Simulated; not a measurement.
Base system: TiO₂ in the anatase structure (space group I4_1/amd, No. 141; a = 3.7698 Å, c = 9.5517 Å). Axes: x, y, z lie along a, b, c of the conventional cell.

Level of theory: plane-wave PAW DFT at the PBEsol level (unnamed code 420 eV), no SOC.

For the base:

The band gap comes out as 2.11 eV. The gap character comes out as indirect, Γ–X (87 % along) → Γ.

Now apply this change: biaxial strain −1.80 %, plane normal [001], relaxed out of plane (Cartesian); in-plane vectors clamped, the third vector and the atoms free.

**Question.** Estimate the effect on the in-plane stress, band gap, out-of-plane strain, energy relative to the base and gap character.

**Answer.** The mean in-plane stress (compression positive) comes out as +4.9 GPa; the band gap grows by 0.20 eV (2.11 eV → 2.31 eV); the out-of-plane strain is +2.97 %; the energy goes up by 6.3 meV/atom; the gap character stays the same: indirect, with the valence-band maximum still on the Γ–X line near X and the conduction-band minimum at Γ.

Whether these cells are dynamically stable was not tested. All final runs are without spin polarisation.
